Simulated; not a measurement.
System: AlB2-type YSi2. Method: PBE (plane waves, PAW).

Numerical settings: plane-wave cutoff 500 eV, scalar-relativistic PAW data made under PBE.

Computed at the level's own relaxed cell.

**Question.** What does this level give for the equilibrium volume per atom, lattice parameter a and lattice parameter c?

**Answer.** 
equilibrium volume per atom: 19.22 Å³/atom
lattice parameter a: 4.102 Å
lattice parameter c: 3.957 Å

Note: the relaxation could not lower the start's symmetry, so the cell can be a saddle point above a distorted one; the volume lies 9 % above that of the published cell.

It cost about 40 core-seconds (a rough figure) of CPU time.

The program is a code for electronic structure.
